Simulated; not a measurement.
Base system: CdS in the wurtzite structure (space group P6_3mc, No. 186; a = 4.196 Å, c = 6.830 Å).

Perturbation: a negative pressure, −2 GPa.

Levels (PAW): PBE (420 eV, no spin-orbit coupling); PBE+SOC (420 eV, spin-orbit coupling included).

The geometry is relaxed with PBE.

PBE gap character: direct at Γ
PBE valence-band top at Γ: 0.00, 0.00, -0.03 eV
PBE band gap: 1.01 eV

Task: What does PBE+SOC give at this geometry for the gap character, valence-band top at Γ and band gap?

Result: The gap character stays direct at Γ; the valence-band top at Γ (three highest Kramers pairs, from the VBM) becomes 0.00, -0.01, -0.07 eV (PBE: 0.00, 0.00, -0.03 eV); the band gap decreases by 0.01 eV to 1.00 eV.

Single points use the geometry relaxed with PBE. Differences between runs with and without spin-orbit coupling are approximate. Load acts through the strain it causes; cell and atoms are relaxed under it. No phonon test of stability was made.
